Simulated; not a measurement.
**AlAs: pressure 4.2 GPa**

Base system: AlAs in the zinc blende structure (space group F-43m, No. 216; a = 5.677 Å).

Perturbation: a hydrostatic pressure of 4.2 GPa.

Method: r2SCAN (PAW, without spin-orbit coupling), earlier PAW set. Settings: 10×10×10 k-points, 0.05 eV Fermi–Dirac smearing.

The volume per atom drops by 1.11 Å³ to 21.75 Å³ and the density grows by 0.19 g/cm³ to 3.89 g/cm³. The lattice parameter a decreases by 0.094 Å to 5.583 Å and the enthalpy H = E + PV relative to the base's energy amounts to +0.58 eV/atom. The band gap decreases by 0.08 eV to 1.73 eV and the gap character is still indirect, Γ → X. The smallest direct gap rises by 0.432 eV to 3.07 eV and the mean gap deformation potential ΔEg/Δln V amounts to +1.6 eV. The width of the top valence band rises by 0.17 eV to 3.02 eV and the electron mass changes from 0.82 mₑ along k, 0.24 mₑ across (at X) to 0.77 mₑ along k, 0.23 mₑ across (at X). The valley order (the lowest conduction-band minima on the path, energy above the VBM, named in the base's zone) goes from X along ⟨100⟩ 1.81 eV; L along ⟨111⟩ 2.62 eV; Γ 2.63 eV to X along ⟨100⟩ 1.73 eV; L along ⟨111⟩ 2.83 eV; Γ 3.07 eV.

Final structure:

```yaml
crystal:
  lattice:
    - [0.00000, 2.79138, 2.79138]
    - [2.79138, 0.00000, 2.79138]
    - [2.79138, 2.79138, 0.00000]
  atoms:
    - { symbol: As, position: [0.75000, 0.75000, 0.75000] }
    - { symbol: Al, position: [0.00000, 0.00000, 0.00000] }
```

Load acts through the strain it causes; cell and atoms are relaxed under it. Effective masses come from finite differences of ±0.01 Å⁻¹. Along k means along the line from Γ to the band edge. Whether these cells are dynamically stable was not tested. Tetrahedral semiconductors of this kind turn to denser phases somewhere between about 1 and 50 GPa; those were not computed, so compressed cells here can lie past the real transition.
